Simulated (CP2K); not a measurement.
Input and output of a self-consistent single point for Cs (Im-3m, 1 atom in the cell) (CP2K).

Method of the run: PBEsol, GPW, DZVP-MOLOPT-SR-GTH basis, GTH-PBE potentials (GTH_POTENTIALS) (CP2K 2026.2).

The change in words: lattice scaled by 0.98; SIGMA: 0.1 eV → 0.05 eV; KPOINTS/SCHEME: MACDONALD 4 4 4 0.125 0.125 0.125 → MACDONALD 10 10 10 0.05 0.05 0.05. Reference geometry:
```
Cs
1.0
    5.25634     0.00000     0.00000
   -1.75211     4.95573     0.00000
   -1.75211    -2.47786     4.29178
Cs
1
Direct
  0.00000   0.00000   0.00000
```

Reference input (self-consistent single point, DFT PBEsol, GPW, DZVP-MOLOPT-SR-GTH basis, GTH-PBE potentials (GTH_POTENTIALS)): CUTOFF = 500 Ry; REL_CUTOFF = 50 Ry; SMEAR/METHOD = GAUSSIAN; SIGMA = 0.1 eV; KPOINTS/SCHEME = MACDONALD 4 4 4 0.125 0.125 0.125; XC_FUNCTIONAL = PBE:PBESOL; Cs/BASIS_SET = DZVP-MOLOPT-SR-GTH; Cs/POTENTIAL = GTH-PBE-q9; METHOD = GPW; EPS_DEFAULT = 1e-10; NGRIDS = 5; SCF_GUESS = ATOMIC. This run's input differs from it in these lines:

```diff
@@ -35,3 +35,3 @@
         METHOD GAUSSIAN
-        SIGMA [eV] 0.1
+        SIGMA [eV] 0.05
       &END SMEAR
@@ -39,3 +39,3 @@
     &KPOINTS
-      SCHEME MACDONALD 4 4 4 0.125 0.125 0.125
+      SCHEME MACDONALD 10 10 10 0.05 0.05 0.05
     &END KPOINTS
@@ -65,4 +65,4 @@
     &CELL
-      ABC 5.25634100 5.25634128 5.25634160
-      ALPHA_BETA_GAMMA 109.47121663 109.47122218 109.47122341
+      ABC 5.15121400 5.15121376 5.15121440
+      ALPHA_BETA_GAMMA 109.47122667 109.47121511 109.47121764
       PERIODIC XYZ
```

Output, abridged:

```
 SCF WAVEFUNCTION OPTIMIZATION

  Step     Update method      Time    Convergence         Total energy    Change
     1 NoMix/Diag. 0.30E+00      -     0.39622097       -20.1226964962 -2.01E+01
     2 Broy./Diag. 0.30E+00      -     0.00506942       -20.1256013220 -2.90E-03
     3 Broy./Diag. 0.30E+00      -     0.01303456       -20.0932334452  3.24E-02
     4 Broy./Diag. 0.30E+00      -     0.00060650       -20.0849680571  8.27E-03
     5 Broy./Diag. 0.30E+00      -     0.00014436       -20.0858760041 -9.08E-04
     6 Broy./Diag. 0.30E+00      -     0.00003226       -20.0860245004 -1.48E-04
     7 Broy./Diag. 0.30E+00      -     0.00001788       -20.0860522438 -2.77E-05
     8 Broy./Diag. 0.30E+00      -     0.00000027       -20.0860491886  3.06E-06
     9 Broy./Diag. 0.30E+00      -     0.00000018       -20.0860462307  2.96E-06
    10 Broy./Diag. 0.30E+00      -     0.00000001       -20.0860462609 -3.02E-08
  *** SCF run converged in    10 steps ***

  Overlap energy of the core charge distribution:               0.00000000000000
  Self energy of the core charge distribution:                -42.31421876608173
  Core Hamiltonian energy:                                      8.16345806847492
  Hartree energy:                                              17.15954249704949
  Exchange-correlation energy:                                 -3.09472370488895
  Smearing free energy correction:                             -0.00010435545676
  Fermi energy:                                                 0.07679986068009

  Total energy:                                               -20.08604626090160
  Total energy (extrapolated to sigma->0):                    -20.08599408317322

   [... lines left out ...]

 STRESS| Analytical stress tensor [bar]
 STRESS|                        x                   y                   z
 STRESS|      x        1.92191528778E+03  -1.65145442040E-02  -2.67762390975E-02
 STRESS|      y       -1.65145442040E-02   1.92190416689E+03  -3.97902852503E-02
 STRESS|      z       -2.67762390975E-02  -3.97902852503E-02   1.92185773407E+03
 STRESS| 1/3 Trace                                             1.92189239625E+03
```

The run converged in 10 iterations. Against the reference run the free energy falls by 36.6 meV/atom and the pressure rises from 0.13 to 0.19 GPa. The fall in energy isn't an effect of the compression, which at positive pressure costs energy, nor of the narrower smearing, which raises the free energy: it comes from the k-mesh, which is too coarse in the reference run.

The starting cell has typed, rounded lattice constants, without a prior relaxation at this level. Its lattice was rescaled by up to half a per cent. For this run, on top of that: lattice scaled by 0.98. Values carry the incompleteness of an atom-centred basis. The potentials were made for another functional than the one used.

Cost on one core of a shared machine: roughly 40 s.
